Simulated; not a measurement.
# Lu: response to strain

The reference is Lu in the hcp (Mg type) structure (space group P6_3/mmc, No. 194; a = 3.506 Å, c = 5.482 Å; relaxed with 0.1 eV smearing). Axes: x lies along a and z along c of the hexagonal cell.

Strains are applied to the cell and any free atomic positions relax; under biaxial strain the out-of-plane vector relaxes too.

Computed with PBE, PAW, 420 eV (without spin-orbit coupling).

Notes on the quantities. in-plane stress: mean in-plane stress (compression positive).

| change | shortest interatomic distance | in-plane stress |
|---|---|---|
| base | 3.407 Å | – |
| biaxial strain −3.20 %, plane normal [001], relaxed out of plane | 3.394 Å | +3.8 GPa |
| biaxial strain −3.15 %, plane normal [001], relaxed out of plane | 3.396 Å | +3.7 GPa |
| biaxial strain −1.14 %, plane normal [001], relaxed out of plane | 3.406 Å | +1.3 GPa |
| biaxial strain −0.43 %, plane normal [001], relaxed out of plane | 3.407 Å | +0.5 GPa |
| biaxial strain −0.36 %, plane normal [001], relaxed out of plane | 3.407 Å | +0.4 GPa |
| biaxial strain +2.51 %, plane normal [001], relaxed out of plane | 3.414 Å | -2.5 GPa |
| biaxial strain +3.83 %, plane normal [001], relaxed out of plane | 3.418 Å | -3.6 GPa |
| isotropic strain −1.80 % | 3.346 Å | – |
| uniaxial strain ε_zz = +1.05 % | 3.431 Å | – |

No phonon test of stability was made.
